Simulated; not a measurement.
# BN: response to strain

The parent structure is BN in the wurtzite structure (space group P6_3mc, No. 186; a = 2.5545 Å, c = 4.2246 Å). Axes: x lies along a and z along c of the hexagonal cell.

Strains are applied to the cell and any free atomic positions relax.

Computed with PBE (plane waves to 420 eV, PAW, no SOC).

Notes on the quantities. energy relative to the base: free energy F.

| variant | smallest direct gap | energy relative to the base | volume per atom | electron mass |
|---|---|---|---|---|
| base | 8.23 eV | 0 meV/atom | 5.97 Å³ | 0.31 mₑ along c, 0.51 mₑ across (at K) |
| uniaxial strain ε_xx = +0.60 % | 8.18 eV | +0.6 meV/atom | 6.00 Å³ | 0.30 mₑ along z, 0.50 mₑ across (off the special points) |
| uniaxial strain ε_xx = +1.20 % | (withheld) | (withheld) | 6.04 Å³ | 0.31 mₑ along z, 0.52 mₑ across (off the special points) |
| uniaxial strain ε_xx = +1.80 % | 8.01 eV | +5.3 meV/atom | 6.08 Å³ | 0.31 mₑ along z, 0.52 mₑ across (off the special points) |
| uniaxial strain ε_xx = +2.40 % | 7.90 eV | +9.4 meV/atom | 6.11 Å³ | – |
| uniaxial strain ε_xx = +3.00 % | 7.79 eV | +14 meV/atom | 6.15 Å³ | 0.31 mₑ along z, 0.53 mₑ across (off the special points) |

**Question.** Some entries are withheld; estimate them.

**Answer.** 
- uniaxial strain ε_xx = +1.20 %, smallest direct gap: 8.12 eV
- uniaxial strain ε_xx = +1.20 %, energy relative to the base: +2.4 meV/atom

Effective masses come from finite differences of ±0.01 Å⁻¹. No phonon test of stability was made. Labels are those of the standard path for the cell's own space group.

The program is a code for electronic structure.
